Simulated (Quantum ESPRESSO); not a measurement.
# σxx against uniaxial strain in cubic perovskite BaHfO3 (space group 221): C11 (Quantum ESPRESSO, PBE)

```
CELL_PARAMETERS angstrom
      4.11321     0.00000     0.00000
      0.00000     4.17584     0.00000
      0.00000     0.00000     4.17584
ATOMIC_POSITIONS crystal
  Ba 0.00000 0.00000 0.00000
  Hf 0.50000 0.50000 0.50000
  O  0.50000 0.00000 0.50000
  O  0.00000 0.50000 0.50000
  O  0.50000 0.50000 0.00000
```

Level of theory: PBE, PSlibrary PAW (PBE) pseudopotentials (plane waves; Quantum ESPRESSO 7.5). Settings: ecutwfc = 72 Ry; ecutrho = 432 Ry; occupations = smearing; smearing = fd; degauss = 0.000734986 Ry; K_POINTS = automatic 10 10 10 0 0 0; conv_thr = 1e-10 Ry; mixing_beta = 0.5. The cell above is the first row's. The rows stretch one cube axis (x) by the strain ε and hold the other two. Stress is positive in tension. In all rows fractional positions and the k mesh are held.

| ε (%) | σxx (GPa) |
|---|---|
| -1.5 | -4.82 |
| -1.0 | -3.05 |
| -0.5 | -1.37 |
| 0.0 | 0.22 |
| 0.5 | 1.72 |
| 1.0 | 3.15 |
| 1.5 | 4.50 |
| 2.0 | ? |

Fit σxx of the 7 rows that show it with a parabola. Least squares gives σxx = 0.218 + 3.1036·ε - 0.1681·ε². Residuals (row less fit): -0.004, 0.004, 0.006, 0.002, -0.008, -0.004, 0.005; standard error 0.006 (degrees of freedom: 4). The slope at ε = 0, 3.1036 GPa per cent, gives C11 ≈ 100 × 3.1036 = 310 GPa, for the static lattice.

Task: What does the fit predict for σxx at ε = 2.0, and how far is the calculated value from it?

Result: σxx = 0.218 + 3.1036 × 2.0 - 0.1681 × 2.0² = 5.753 GPa. The calculation gives 5.77 GPa, 0.017 GPa above the prediction (0.2 % of the range of σxx in the table). The row lies outside the fitted rows, so this is an extrapolation. From the scatter of the fitted rows alone, a prediction at this place has a standard error of 0.012 GPa, so the miss is 1.4 times that.

Carrying the step between the two nearest rows on in a straight line would have given 5.85, off by 0.08; series whose last step already gives the withheld value aren't shown. The reference cell has the volume at which an earlier scan in this program and functional put its minimum by a fit. The runs keep the symmetry of the cell, so they don't test it for distortions. The unstrained cell stands at a pressure of -0.22 GPa, and the constants belong to that pressure. By symmetry this strain leaves no force on the atoms; the largest in the rows is 0.000 eV/Å. Spin-orbit coupling is off. Cutoffs and mesh are single choices, not tested for convergence of this quantity. Series with a scatter that would blur these digits, or in which a gap closes, are not shown. Strain series were run only where this level's volume lies within 10 % of a first guess from the measured size.
